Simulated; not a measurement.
## Pressure series in cubic anti-perovskite Mn3GeN (low-moment ferromagnetic state)

The reference is Mn3GeN in the anti-perovskite structure (space group Pm-3m, No. 221; a = 3.7162 Å; ferromagnetic with a low moment of about 0.65 μB per Mn). Mn3GeN is a known compound, but tetragonally distorted at room temperature; the cubic cell here is an idealised one.

Cell and atoms are relaxed at each pressure.

All numbers come from PBEsol/PAW, no SOC.

Notes on the quantities. enthalpy: H = E + PV relative to the base's energy.

| change | density | enthalpy | shortest interatomic distance |
|---|---|---|---|
| base | 8.14 g/cm³ | – | 1.858 Å |
| pressure −2 GPa | 8.07 g/cm³ | -0.13 eV/atom | 1.863 Å |
| pressure −1 GPa | 8.11 g/cm³ | -0.06 eV/atom | 1.860 Å |
| pressure 0.3 GPa | 8.15 g/cm³ | +0.02 eV/atom | 1.857 Å |
| pressure 0.7 GPa | 8.16 g/cm³ | +0.04 eV/atom | 1.856 Å |
| pressure 1.5 GPa | 8.18 g/cm³ | +0.10 eV/atom | 1.855 Å |
| pressure 3 GPa | 8.23 g/cm³ | +0.19 eV/atom | 1.851 Å |
| pressure 5 GPa | 8.28 g/cm³ | +0.32 eV/atom | 1.847 Å |
| pressure 7.5 GPa | 8.35 g/cm³ | +0.47 eV/atom | 1.842 Å |
| pressure 10 GPa | 8.42 g/cm³ | +0.63 eV/atom | 1.837 Å |

The real material is antiferromagnetic; such orders were not computed here, and a state with larger Mn moments can have a clearly larger and softer cell. Load acts through the strain it causes; cell and atoms are relaxed under it. No phonon test of stability was made. Competing high-pressure phases were not computed.
